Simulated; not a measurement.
We consider SnS (F-43m, No. 216; start mp-10013; another space group than a measured phase of this formula), described by G0W0@HSE06 (plane waves, hard PAW, contour deformation).

The cell is the one relaxed with PBEsol. Conventional cell: a = 6.3634 Å, b = 6.3634 Å, c = 6.3634 Å, α = 90.00°, β = 90.00°, γ = 90.00°.

The quasiparticle gap at Γ at a fixed k mesh 2×2×2:

```tsv
response cutoff	value (eV)
150 eV, 494 empty bands	5.897
200 eV, 760 empty bands	5.931
250 eV, 1062 empty bands	5.950
300 eV, 1396 empty bands	5.960
```

Q: Taking the value to converge with the response cutoff E as E^(−3/2), extrapolate from the last two rows.

A: With y = y∞ + c/w and weights w = 3953 and 5196 for the last two rows, y∞ = (w2 y2 − w1 y1)/(w2 − w1) = (5196 × 5.960 − 3953 × 5.950)/1243 = 5.992 eV, which lies 0.032 beyond the last row. Successive pairs of rows give 5.994, 5.998, 5.992. The limit also hangs on the law assumed, so its last digits aren't firm.

The other settings are not extrapolated, so this is the limit in one setting alone.

The smallest gap on this mesh is 1.71 eV, away from Γ.

Spin–orbit coupling is not included.

Note: filled d or f shells below the valence bands can shift G0W0 gaps through exchange with them, which wasn't tested here. Note: GW on a hybrid start was not checked against another program.

A start named mp-… is a Materials Project structure, which can be a computed phase never made.
